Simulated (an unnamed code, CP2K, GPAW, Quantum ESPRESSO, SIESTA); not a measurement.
Code comparison for BaSn₃Pd (I4mm, 5 atoms in the cell)

Self-consistent single point.

```
BaSn3Pd
1.0
   -2.46837     2.46837     5.63511
    2.46837    -2.46837     5.63511
    2.46837     2.46837    -5.63511
Ba Sn Pd
1 3 1
Direct
  0.99999   0.99999   0.00000
  0.24954   0.74954   0.50000
  0.74954   0.24954   0.50000
  0.41256   0.41256   0.00000
  0.65038   0.65038   0.00000
```

All programs got the same cell, k-point mesh and kind of occupations (in the unnamed code's words: kpoints.mp_grid.grid = 5 5 5; scf.occupations.method = fermi_dirac; scf.occupations.width = 0.05 eV); potentials, basis and cutoffs are each program's usual ones.

```
code                                                                                                                                 model  pressure (GPa)  largest force (eV/Å)  k-points       cutoff
----------------  ------------------------------------------------------------------------------------------------------------------------  --------------  --------------------  --------  -----------
SIESTA            LDA PW92, numerical atomic orbitals DZP, PseudoDojo LDA standard norm-conserving potentials (rewritten from UPF to PSML)           -0.45                 0.153        63  grid 350 Ry
GPAW                                                                         LDA (Perdew-Wang 92), GPAW PAW datasets LDA (gpaw-data 1.0.1)           -3.93                 0.062        18       600 eV
unnamed                                                                                                LDA (PW92), PAW files made with PBE           -3.97                 0.073        18       420 eV
CP2K                                                  LDA (Pade form), GPW, TZVP-MOLOPT-SR-GTH basis, GTH-PADE potentials (GTH_POTENTIALS)           -4.33                 0.151        63  grid 500 Ry
Quantum ESPRESSO                                                    LDA (PW92), PseudoDojo standard norm-conserving (LDA) pseudopotentials           -3.91                 0.068        18        85 Ry
```

Size of the force on each atom (eV/Å): Sizes of forces hide their directions.

```csv
code,Ba1,Sn2,Sn3,Sn4,Pd5
SIESTA,0.153,0.040,0.040,0.022,0.094
GPAW,0.031,0.043,0.043,0.054,0.062
unnamed code,0.039,0.043,0.043,0.073,0.052
CP2K,0.045,0.068,0.068,0.151,0.029
Quantum ESPRESSO,0.040,0.036,0.036,0.068,0.044
```

The spread over the programs that give each value: pressure within 3.88 GPa; largest force within 0.091 eV/Å.

The starting cell comes from a database of computed structures (which also holds hypothetical and non-ambient phases and stackings), without a prior relaxation at this level. On the unnamed code's run: Spin polarisation is off. In the base run, with a pressure of about -4 GPa the cell is away from its equilibrium volume at this level.

Problem. Why do the programs differ, and what cannot be compared?

Solution. Differences of this kind can come from the potentials, where these differ, and from what each basis and cutoff leave unconverged. The valence holds different numbers of electrons (SIESTA 70, GPAW 68, the unnamed code 70, CP2K 40, Quantum ESPRESSO 70). The zero of total energies and Fermi levels follows the potentials and each program's conventions, so they are not compared here. SIESTA and CP2K use small atom-centred bases, whose incompleteness enters pressures, forces and empty levels differently from a plane-wave cutoff. The unnamed code's pressure is given at a fixed set of plane waves, as the other plane-wave codes print theirs. The programs reduce the same mesh by symmetry to different extents, which changes the work and not the result. In the pressure, SIESTA (by 3.48) lies more than 1 GPa from the median of the plane-wave programs. In the force vectors, SIESTA (by 0.192) and CP2K (by 0.083) lie more than 0.08 eV/Å from the median of the plane-wave programs.

Left out of this page: ABINIT (with a known weakness of the program); FLEUR (not drawn, or without a comparable value).

Keys are those of the unnamed code.
